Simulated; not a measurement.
P_N in bulk hexagonal BN (AA')

The numbers are results of PBE-D3(BJ), PAW (plane waves to 420 eV), not measurements. The supercell holds 128 host sites (4×4×2 repeats of the unit cell), with a 2×2×2 Γ-centred k-point sampling for the final energies. Site at the start: the N site. Energies of charged states are corrected for periodic images (point charge plus alignment at distant sites). Dielectric constants: PBE linear response of the host. Host gap at this level: 4.23 eV. These values are not converged in cell size to better than tenths of an eV. The semilocal functional narrows the gap, so deep levels can fall outside it. Spin–orbit coupling is left out. Each state is the lowest found from its start.

Charges from +1 to −1 were run; one beyond them could lie lower near a band edge.

```csv
charge,moment (μB),point group,largest move off a lattice site (Å),image correction with alignment (eV)
+1†,1.0,–,1.04,0.31
0,not spin-polarised,C3v,1.00,0.00
−1,1.0,C3v,1.18,0.13
```

† Not settled in this cell, so no level is given: charge +1: level within 0.1 eV of a band edge or past it.

Point groups are those of the whole cell at tolerances of 0.03 and 0.1 Å ("near" where only the looser one holds); none is given for unsettled states.

Transition levels above the valence-band maximum: ε(0/−1) = 3.87 eV. On the lower envelope of the bound states, inside the gap: (0/−1) at 3.87 eV.

Flagged in the runs: a doubtful potential alignment.

All states together cost roughly 3 core-hours.
